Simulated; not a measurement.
The reference is Ba in the bcc (W type) structure (space group Im-3m, No. 229; a = 5.024 Å; relaxed with 0.1 eV smearing). Axes: x, y, z lie along the cube axes.

Method: PBE, no spin-orbit coupling.

Strains are applied to the cell and any free atomic positions relax.

One change was made to it. Results:

```tsv
quantity	base	after
energy relative to the base (free energy F)	0 meV/atom	+1.0 meV/atom
pressure (mean of the normal stresses, compression positive)	0.0 GPa	0.0 GPa
```

Task: What was done to the base?
(A) tensor shear ε_xy = +1.14 %
(B) tensor shear ε_xy = +2.00 %
(C) tensor shear ε_xy = +1.71 %

Result: A, tensor shear ε_xy = +1.14 %. For comparison, the energy relative to the base in the other runs: tensor shear ε_xy = +2.00 % gives +3.2 meV/atom; tensor shear ε_xy = +1.71 % gives +2.4 meV/atom.

Stability against distortions was not tested.
